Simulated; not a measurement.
**By hand: energy of configuration A over configuration B**

Consider the energy of configuration A over configuration B. The value is E(A) − E(B).

A: a slab of SnO2 (rutile, P4₂/mnm) cut along (110), 83 atoms, rectangular cell of 9.69 × 13.56 Å (131.4 Å²), symmetry P1 within 0.02 Å, 11.1 Å thick under 16 Å of vacuum, in-plane vectors held at the crystal's; planes from bottom to top: O6 | Sn12O12 | O6 × 2 | Sn12O12 | F6 | F5 | Cl | Cl3 | Si | F, its two faces unlike (dipole correction applied); added, foreign or displaced atoms, above the top plane: five times F bound to 2 Sn at 2.10 Å; five times F bound to 1 Sn at 1.93 Å; F bound to 2 Sn at 2.09 Å; Cl bound to 1 Sn at 2.34 Å; SiCl3F with no bond to the solid, its nearest contact Cl···Sn 4.32 Å; spin state with PBE: run without spin.

B: a slab of SnO2 (rutile, P4₂/mnm) cut along (110), 83 atoms, rectangular cell of 9.69 × 13.56 Å (131.4 Å²), symmetry P1 within 0.02 Å, 11.6 Å thick under 15 Å of vacuum, in-plane vectors held at the crystal's; planes from bottom to top: O6 | Sn12O12 | O6 × 2 | Sn12O12 | F6 × 2 | Cl3 | Si | Cl, its two faces unlike (dipole correction applied); added, foreign or displaced atoms, above the top plane: five times F bound to 2 Sn at 2.10 Å; six times F bound to 1 Sn at 1.93 Å; F bound to 2 Sn at 2.09 Å; SiCl4 with no bond to the solid, its nearest contact Cl···Sn 4.22 Å; spin state with PBE: run without spin.

Method: PAW, neutral cells at 0 K with nuclei at rest, on structures from PBE+D3(BJ). The program runs with its default PAW set. Other levels take these structures. The lattices are those relaxed with PBE+D3(BJ), so at other levels the solids can be strained. Larger cells are relaxed from a start prepared with the learned potential CHGNet, on a coarser mesh till forces fall under 0.03 eV/Å, which some starts already meet. A dispersion term (D3(BJ), or D4 for r2SCAN) was computed beside these levels and is taken off wherever the name lacks it. Space groups of crystals are read within 0.01 Å. Spin-orbit coupling is left out.

Total energies of the cells in eV, at zero smearing width. They compare only within one column; the weights balance every element.

| cell | atoms | weight | PBE |
|---|---|---|---|
| A: SnO2(110) slab with Cl + 11 F + SiCl3F | 83 | +1 | -183063.47329 |
| B: SnO2(110) slab with 12 F + SiCl4 | 83 | −1 | -183062.89596 |

PBE: (-183063.47329) − (-183062.89596) = -0.577 eV.
